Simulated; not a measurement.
Terminations of the (100) face of rutile TiO2 against the chemical potential of O. Δμ(O) runs from -4.52 eV (Ti-rich) to 0 (O-rich), a span set by the bulk's formation energy alone (lower oxides such as Ti2O3 are left out, though they displace TiO2 before the Ti-rich end); reservoirs: ½ O2(g), hcp Ti. Values are surface energies in J/m², without vibrational terms. Labels give the top and bottom planes as cut, before relaxation (in the Ti / Ti slab, Ti then sinks below O on at least one face); other terminations than these are not in the comparison.

The numbers are results of PBE (plane waves to 420 eV, PAW), not measurements. No starting moments were set, so a magnetic state of the reduced Ti / Ti slab, which could lie lower, was not tried.

```tsv
Δμ(O) (eV)	O / O (stoichiometric)	Ti / Ti (excess 1 Ti)
-4.52	0.62	0.43
-3.62	0.62	1.48
-2.71	0.62	2.53
-1.81	0.62	3.59
-0.90	0.62	4.64
0.00	0.62	5.69
```
